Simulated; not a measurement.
Take ZnS in the wurtzite structure (space group P6_3mc, No. 186; a = 3.8061 Å, c = 6.2447 Å) as the base.

Structures relaxed with Kohn–Sham DFT with the r2SCAN functional, run with PAW and 500 eV plane waves, spin-orbit coupling left out.

Base:

Simulated powder pattern, Cu Kα1, λ = 1.54056 Å (kinematic, ideal powder, no thermal factors, no anomalous dispersion; the 14 strongest lines at most, above 2 %, up to 2θ = 90°):

```csv
2θ (°),I/Imax (%),hkl
27.03,91,(100)
28.56,58,(002)
30.64,100,(101)
39.73,35,(102)
47.75,70,(110)
51.91,71,(103)
55.73,11,(200)
56.59,47,(112)
57.81,16,(201)
73.19,24,(203)
76.38,8.0,(210)
78.17,12,(211)
82.53,17,(105)
89.03,11,(300)
```

It is then changed as follows: Cd replaces 33.3 % of the Zn, ordered in a cell of 12 atoms (starting symmetry Cc) and fully relaxed.

Starting cell:

```xyz
12
Lattice="-5.8915 -3.4015 0.0000 -5.8915 3.4015 0.0000 -3.9277 0.0000 -6.4442" Properties=species:S:1:pos:R:3 pbc="T T T"
Zn    -7.8554    -2.2676    -0.0016
Cd    -9.8192     1.1338    -0.0016
Zn    -5.8915     1.1338    -0.0016
Zn    -9.8192    -1.1338    -3.2237
Cd    -5.8915    -1.1338    -3.2237
Zn    -7.8554     2.2676    -3.2237
S     -7.8554    -2.2676    -2.4137
S     -9.8192     1.1338    -2.4137
S     -5.8915     1.1338    -2.4137
S     -9.8192    -1.1338    -5.6358
S     -5.8915    -1.1338    -5.6358
S     -7.8554     2.2676    -5.6358
```

After the change:

Simulated powder pattern, Cu Kα1, λ = 1.54056 Å (kinematic, ideal powder, no thermal factors, no anomalous dispersion; the 14 strongest lines at most, above 2 %, up to 2θ = 90°):

```
2θ (°)  I/Imax (%)       hkl
------  ----------  --------
26.19          100  (3 1 -1)
27.88           69     (002)
29.65           44     (310)
29.73           44     (021)
29.83           44  (3 1 -2)
38.48           15     (311)
38.62           13     (022)
38.77           14  (3 1 -3)
46.21           78  (6 0 -2)
50.32           26     (312)
50.49           26     (023)
50.66           26  (3 1 -4)
54.72           19     (331)
54.94           19  (3 3 -3)
```

The indices refer to each structure's own conventional cell; one index is shown for lines that coincide. The space group is now Cc (No. 9).

These are small ordered cells, not random alloys; other orderings at the same x differ. No phonon test of stability was made.
